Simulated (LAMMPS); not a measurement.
Segregation of Pt to boundaries in Au (fcc) at 0 K.

Computed with classical force field (static), pair style eam, the elements' _u3.eam files (universal-3 set of Foiles, Baskes and Daw); code LAMMPS. Sites that bind Pt only weakly are not counted as binding sites.

| boundary | strongest binding | binding sites | boundary energy |
|---|---|---|---|
| Σ11 symmetric tilt [1-10] (332) | -0.02 eV | 0 % | 0.475 J/m² |
| Σ17 symmetric tilt [001] (410) | -0.05 eV | 4 % | 0.639 J/m² |
| Σ17 symmetric tilt [1-10] (223) | -0.08 eV | 40 % | 0.406 J/m² |
| Σ21 symmetric tilt [111] (4-51) | -0.02 eV | 0 % | 0.529 J/m² |
| Σ27 symmetric tilt [1-10] (552) | -0.09 eV | 13 % | 0.566 J/m² |
| Σ3 symmetric tilt [1-10] (112) | -0.06 eV | 12 % | 0.387 J/m² |
| Σ37 symmetric tilt [001] (610) | -0.09 eV | 3 % | 0.583 J/m² |
| Σ39 symmetric tilt [111] (5-72) | -0.04 eV | 0 % | 0.602 J/m² |
| symmetric tilt [11-2] (5-12) | -0.03 eV | 0 % | 0.492 J/m² |
| Σ51 symmetric tilt [1-10] (772) | -0.07 eV | 7 % | 0.424 J/m² |
| Σ65 symmetric tilt [001] (810) | -0.10 eV | 13 % | 0.526 J/m² |
| symmetric tilt [11-2] (4-21) | -0.03 eV | 0 % | 0.373 J/m² |
| Σ89 symmetric tilt [001] (850) | -0.03 eV | 0 % | 0.573 J/m² |
